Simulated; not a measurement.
Start from Pb in the fcc (Cu type) structure (space group Fm-3m, No. 225; a = 5.0400 Å; relaxed with 0.1 eV smearing). Axes: x, y, z lie along the cube axes.

Structures relaxed with PBE (plane waves to 420 eV, PAW, spin-orbit coupling left out).

Base:

Simulated powder pattern, Mo Kα, λ = 0.71073 Å (kinematic, ideal powder, no thermal factors, no anomalous dispersion; the 10 strongest lines at most, above 2 %, up to 2θ = 40°):

```
2θ (°)  I/Imax (%)    hkl
------  ----------  -----
14.03          100  (111)
16.21           52  (200)
23.01           42  (220)
27.05           53  (311)
28.28           16  (222)
32.76          7.5  (400)
35.80           23  (331)
36.76           21  (420)
```

After one change:

Simulated powder pattern, Mo Kα, λ = 0.71073 Å (kinematic, ideal powder, no thermal factors, no anomalous dispersion; the 10 strongest lines at most, above 2 %, up to 2θ = 40°):

```
2θ (°)  I/Imax (%)
------  ----------
13.85           98
14.22           92
16.22          100
23.01           53
26.76           35
26.95           17
27.15           17
27.36           33
27.90           15
36.77           27
```

Question: Which change produced these results?
A) tensor shear ε_xy = +0.57 %
B) tensor shear ε_xy = +2.00 %
C) tensor shear ε_xy = +0.29 %
D) tensor shear ε_xy = +1.43 %

Answer: B, tensor shear ε_xy = +2.00 %. Its volume per atom is 31.99 Å³ against 32.01 Å³, and its space group is Immm (No. 71).

The cells carry an imposed strain or load. Whether these cells are dynamically stable was not tested.

The program is an electronic-structure code.
